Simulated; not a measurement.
Starting structure for the (111) surface of rock-salt HfN in its 1x1 cell (cut with top plane Hf, bottom plane N), outermost plane spacing 1.31 Å in the ideal cut.

```xyz
10
Lattice="3.2157 0.0000 0.0000 -1.6078 2.7849 0.0000 0.0000 0.0000 28.0000" Properties=species:S:1:pos:R:3 pbc="T T T"
N      1.6078     0.9283     8.0924
Hf     0.0000     1.8566     9.4052
N      0.0000     0.0000    10.7180
Hf     1.6078     0.9283    12.0308
N      0.0000     1.8566    13.3436
Hf     0.0000     0.0000    14.6564
N      1.6078     0.9283    15.9692
Hf     0.0000     1.8566    17.2820
N      0.0000     0.0000    18.5948
Hf     1.6078     0.9283    19.9076
```

These are PBE (plane waves to 420 eV, PAW) values and carry that method's errors.

Model: 10-atom slab, Hf5N5, 11.8 Å thick at the start, 13x13x1 mesh, Fermi-Dirac 0.1 eV, dipole correction, all atoms relaxed; symmetry of the start imposed; no spin, no spin-orbit, no U.

**Question.** Which atoms move most when this structure relaxes, how far, and what energy is gained?

**Answer.** the energy falls by 1.94 eV. Moves over a fifth of the largest (Å, atoms counted from 1):

```json
[
 {"atom": "Hf2", "Δx": "0.00", "Δy": "0.00", "Δz": "-0.27"},
 {"atom": "N1", "Δx": "0.00", "Δy": "0.00", "Δz": "0.26"},
 {"atom": "N3", "Δx": "0.00", "Δy": "0.00", "Δz": "0.08"}
]
```

Path of the relaxation:

```tsv
step	E − E_final (eV)	largest force component (eV/Å)
1	1.941	6.690
2	0.318	2.707
3	0.156	1.710
4	0.008	0.285
6	0.000	0.013
```
